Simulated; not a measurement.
The starting structures come from a database of crystals and need not be the phases stable at ambient conditions.

Evanescent states of (NH₄)₂SnF₆ (P-3m1, not sure to be the ambient phase, 17 atoms a cell, 9.1 Å³ an atom, -3 GPa at this level) along the normal of (110)

Calculation: r2SCAN (plane waves, PAW).

The gap is the functional's own. No spin-orbit coupling. Mid-gap values are interpolated on the energy grid.

Energies count from the valence-band top; κ is the least over a 6×4 mesh across the current.

```json
[
 {"E (eV)": "0.14", "κ (1/Å)": "0.302", "where": "off Γ"},
 {"E (eV)": "0.42", "κ (1/Å)": "0.404", "where": "off Γ"},
 {"E (eV)": "0.70", "κ (1/Å)": "0.445", "where": "Γ"},
 {"E (eV)": "0.98", "κ (1/Å)": "0.471", "where": "Γ"},
 {"E (eV)": "1.26", "κ (1/Å)": "0.490", "where": "Γ"},
 {"E (eV)": "1.54", "κ (1/Å)": "0.504", "where": "Γ"},
 {"E (eV)": "1.82", "κ (1/Å)": "0.513", "where": "Γ"},
 {"E (eV)": "2.10", "κ (1/Å)": "0.518", "where": "Γ"},
 {"E (eV)": "2.38", "κ (1/Å)": "0.519", "where": "Γ"},
 {"E (eV)": "2.66", "κ (1/Å)": "0.518", "where": "Γ"},
 {"E (eV)": "2.94", "κ (1/Å)": "0.513", "where": "Γ"},
 {"E (eV)": "3.22", "κ (1/Å)": "0.506", "where": "Γ"},
 {"E (eV)": "3.50", "κ (1/Å)": "0.495", "where": "Γ"},
 {"E (eV)": "3.78", "κ (1/Å)": "0.481", "where": "Γ"},
 {"E (eV)": "4.06", "κ (1/Å)": "0.463", "where": "Γ"},
 {"E (eV)": "4.34", "κ (1/Å)": "0.441", "where": "Γ"},
 {"E (eV)": "4.62", "κ (1/Å)": "0.414", "where": "Γ"},
 {"E (eV)": "4.90", "κ (1/Å)": "0.380", "where": "Γ"},
 {"E (eV)": "5.18", "κ (1/Å)": "0.338", "where": "Γ"},
 {"E (eV)": "5.46", "κ (1/Å)": "0.283", "where": "Γ"},
 {"E (eV)": "5.74", "κ (1/Å)": "0.203", "where": "Γ"}
]
```

Problem. How thick must the barrier be to attenuate the transmission by 10^4 when the electrodes' Fermi level lies at 3.50 eV, and what attenuation does that film give at 2.10 eV?

Solution. d = 4 ln 10 / (2 × 0.495) = 9.3 Å. At 2.10 eV it gives 4 × 0.518/0.495 = 4.2 decades.
